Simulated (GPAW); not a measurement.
**Worked example: self-consistent single point of CsGeBr3 (P1, 5 atoms in the cell) in GPAW**

Computed with PBEsol, GPAW PAW datasets PBEsol (made by gpaw-setup) (plane waves; GPAW).

The input file:

```python
from ase import Atoms
from ase.units import GPa
from gpaw import GPAW

atoms = Atoms(['Cs', 'Ge', 'Br', 'Br', 'Br'],
              cell=[[5.533330, 0.000000, 0.000000],
                    [0.000000, 5.533330, 0.000000],
                    [0.000000, 0.000000, 5.533330]],
              scaled_positions=[[0.001770, 0.003347, -0.001134],
                                [0.503757, 0.480096, 0.510866],
                                [0.513059, 0.521485, -0.002052],
                                [0.004502, 0.510311, 0.491965],
                                [0.476913, -0.015238, 0.500355]],
              pbc=True)

calc = GPAW(mode={'name': 'pw', 'ecut': 550},
            xc='PBEsol',
            kpts=(3, 3, 3),
            occupations={'name': 'fermi-dirac', 'width': 0.01},
            nbands=-4,
            convergence={'density': 1e-05, 'bands': -2},
            symmetry={'symmorphic': False, 'tolerance': 0.0005},
            maxiter=150)

atoms.calc = calc

energy = atoms.get_potential_energy()
print('Energy (eV):', round(energy, 6))
forces = atoms.get_forces()
print('Forces (eV/Ang):')
print(forces.round(5))
stress = atoms.get_stress()
print('Stress (GPa, Voigt):', (stress / GPa).round(4))
```

Log, with long lists cut:

```
Input parameters:
  convergence: {bands: -2,
                density: 1e-05}
  kpts: [3 3 3]
  maxiter: 150
  mode: {ecut: 550,
         name: pw}
  nbands: -4
  occupations: {name: fermi-dirac,
                width: 0.01}
  symmetry: {symmorphic: False,
             tolerance: 0.0005}
  xc: PBEsol

species:
  Cs:
    name: Caesium
    Z: 55.0
    valence: 9
    core: 46
    charge: 0.0
    file: Cs.PBEsol.gz

    # Using partial waves for Cs as LCAO basis

  Ge:
    name: Germanium
    Z: 32.0
    valence: 4
    core: 28
    charge: 0.0
    file: Ge.PBEsol.gz

    # Using partial waves for Ge as LCAO basis

  Br:
    name: Bromine
    Z: 35.0
    valence: 7
    core: 28
    charge: 0.0
    file: Br.PBEsol.gz

    # Using partial waves for Br as LCAO basis

Reference energy: -481336.899082  # eV

Spin-paired calculation

Convergence criteria:
 Maximum [total energy] change in last 3 cyles: 0.0005 eV / valence electron
 Maximum integral of absolute [dens]ity change: 1e-05 electrons / valence electron
 Maximum integral of absolute [eigenst]ate change: 4e-08 eV^2 / valence electron
 Maximum number of scf [iter]ations: 150

Symmetries present (total): 1
Symmetries with fractional translations: 0
27 k-points: 3 x 3 x 3 Monkhorst-Pack grid
14 k-points in the irreducible part of the Brillouin zone
       k-points in crystal coordinates                weights
   0:     0.00000000    0.00000000    0.00000000          1/27
   1:     0.00000000    0.00000000    0.33333333          2/27
   2:     0.00000000    0.33333333   -0.33333333          2/27
   [... 7 lines left out ...]
          ...
  13:     0.33333333    0.33333333    0.33333333          2/27

Wave functions: Plane wave expansion
  Cutoff energy: 550.000 eV
  Number of coefficients (min, max): 4941, 4977
  Pulay-stress correction: 0.000000 eV/Ang^3 (de/decut=0.000000)

Occupation numbers: Fermi-Dirac:
  width: 0.0100  # eV

Eigensolver

Densities:
  Coarse grid: 30*30*30 grid
  Fine grid: 60*60*60 grid
  Total Charge: 0.000000

Density mixing:
  Method: separate
  Backend: pulay
  Linear mixing parameter: 0.05
  old densities: 5
  Damping of long wavelength oscillations: 50

Hamiltonian:
  XC and Coulomb potentials evaluated on a 60*60*60 grid
  External potential:
    NoExternalPotential

XC parameters: PBEsol with 2 nearest neighbor stencil

Number of atoms: 5
Number of atomic orbitals: 21
Number of bands in calculation: 21
Number of valence electrons: 34
Bands to converge: 19

Density initialized from atomic densities
  21 bands from LCAO basis set

Atomic positions and initial magnetic moments

Positions:
   0 Cs     0.009794    0.018520   -0.006275    ( 0.0000,  0.0000,  0.0000)
   1 Ge     2.787454    2.656530    2.826790    ( 0.0000,  0.0000,  0.0000)
   2 Br     2.838925    2.885549   -0.011354    ( 0.0000,  0.0000,  0.0000)
   3 Br     0.024911    2.823719    2.722205    ( 0.0000,  0.0000,  0.0000)
   4 Br     2.638917   -0.084317    2.768629    ( 0.0000,  0.0000,  0.0000)

Unit cell:
           periodic     x           y           z      points  spacing
  1. axis:    yes    5.533330    0.000000    0.000000    30     0.1844
  2. axis:    yes    0.000000    5.533330    0.000000    30     0.1844
  3. axis:    yes    0.000000    0.000000    5.533330    30     0.1844

  Lengths:   5.533330   5.533330   5.533330
  Angles:   90.000000  90.000000  90.000000

Effective grid spacing dv^(1/3) = 0.1844

     iter     time        total  log10-change:
                         energy   eigst   dens
iter:   1 --:--:--   -17.427725   -0.42
iter:   2 --:--:--   -17.366556   -1.65  -1.28
iter:   3 --:--:--   -17.110826   -1.82  -1.32
iter:   4 --:--:--   -17.075330   -2.13  -1.56
iter:   5 --:--:--   -17.084539   -2.35  -1.75
iter:   6 --:--:--   -17.069523c  -2.92  -1.95
iter:   7 --:--:--   -17.065957   -2.85  -2.15
iter:   8 --:--:--   -17.063995c  -2.59  -2.35
iter:   9 --:--:--   -17.064020c  -3.17  -2.96
iter:  10 --:--:--   -17.063994c  -3.27  -2.99
iter:  11 --:--:--   -17.063983c  -3.44  -3.08
iter:  12 --:--:--   -17.063983c  -3.78  -3.45
iter:  13 --:--:--   -17.063978c  -4.07  -3.44
   [... 6 lines left out ...]
iter:  20 --:--:--   -17.063981c  -4.84  -4.03
iter:  21 --:--:--   -17.063982c  -4.58  -4.07
iter:  22 --:--:--   -17.063981c  -4.64  -4.51
iter:  23 --:--:--   -17.063981c  -4.95  -4.94
iter:  24 --:--:--   -17.063981c  -5.14  -4.95
iter:  25 --:--:--   -17.063981c  -5.37  -5.01c
iter:  26 --:--:--   -17.063981c  -5.20  -5.27c
iter:  27 --:--:--   -17.063981c  -5.46  -5.44c
iter:  28 --:--:--   -17.063981c  -5.94  -5.51c
iter:  29 --:--:--   -17.063981c  -5.85  -5.59c
iter:  30 --:--:--   -17.063981c  -6.16  -5.73c
iter:  31 --:--:--   -17.063981c  -6.32  -5.78c
iter:  32 --:--:--   -17.063981c  -6.26  -6.16c
iter:  33 --:--:--   -17.063981c  -6.73  -6.46c
iter:  34 --:--:--   -17.063981c  -6.77  -6.50c
iter:  35 --:--:--   -17.063981c  -7.01  -6.53c
iter:  36 --:--:--   -17.063981c  -6.94  -6.92c
iter:  37 --:--:--   -17.063981c  -7.41c -7.16c

Converged after 37 iterations.

Dipole moment: (-1.671726, 2.103168, 0.914832) |e|*Ang

Energy contributions relative to reference atoms: (reference = -481336.899082)

Kinetic:        +15.693994
Potential:      -17.071386
External:        +0.000000
XC:             -15.631969
Entropy (-ST):   -0.000000
Local:           -0.054621
SIC:             +0.000000
--------------------------
Free energy:    -17.063981
Extrapolated:   -17.063981

Showing only first 2 kpts
 Kpt  Band  Eigenvalues  Occupancy
  0    15      1.18314    2.00000
  0    16      1.19200    2.00000
  0    17      6.43422    0.00000
  0    18      7.16303    0.00000

  1    15      1.03232    2.00000
  1    16      1.31590    2.00000
  1    17      6.02273    0.00000
  1    18      7.56229    0.00000

Fermi level: 3.80746

Gap: 3.197 eV
Transition (v -> c):
  (s=0, k=13, n=16, [0.33, 0.33, 0.33]) -> (s=0, k=13, n=17, [0.33, 0.33, 0.33])
No difference between direct/indirect transitions
Energy (eV): -17.063981

Forces in eV/Ang:
  0 Cs   -0.00953    0.00564    0.00182
  1 Ge   -0.03877    0.14615   -0.02055
  2 Br   -0.04473   -0.22791   -0.05973
  3 Br   -0.07188   -0.17008    0.06427
  4 Br    0.16491    0.24620    0.01419

Stress tensor:
     0.007866    -0.000107     0.000042
    -0.000107     0.008157     0.000497
     0.000042     0.000497     0.007478
Stress (GPa, Voigt): [ 1.2602  1.307   1.1981  0.0796  0.0068 -0.0171]
```

The run converged in 37 iterations. GPAW prints stress with tension positive.

The starting cell comes from a database of computed structures (which also holds hypothetical and non-ambient phases and stackings), without a prior relaxation at this level. Its atoms were displaced at random from the sites of space group no. 221. Another mesh or the band path of this cell gives a smaller gap, so this value is not converged in the mesh.

Cost on one core of a shared machine: roughly 50 s.
